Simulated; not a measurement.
TiB2, response to strain

Consider TiB$_{2}$ (space group P6/mmm, No. 191; a = 3.017 Å, c = 3.185 Å). Axes: x lies along a and z along c of the hexagonal cell.

Strains are applied to the cell and any free atomic positions relax.

All numbers come from PBEsol, PAW, 420 eV (spin-orbit coupling left out).

Candidates:
(a) uniaxial strain ε_zz = +3.00 %
(b) uniaxial strain ε_zz = −1.00 %
(c) uniaxial strain ε_zz = +0.50 %

Notes on the quantities. energy relative to the base: free energy F.

Problem. Order them by energy relative to the base, highest first.

Solution. (a) uniaxial strain ε_zz = +3.00 % (+11 meV/atom), (b) uniaxial strain ε_zz = −1.00 % (+1.2 meV/atom), (c) uniaxial strain ε_zz = +0.50 % (+0.3 meV/atom)

The mesh was chosen for an insulator and is coarse for the gapless case. Without a gap, meshes like the base's 13×13×10 leave anisotropic stresses uncertain by several tenths of a GPa, and small strain energies with them. No phonon test of stability was made. All final runs are without spin polarisation.
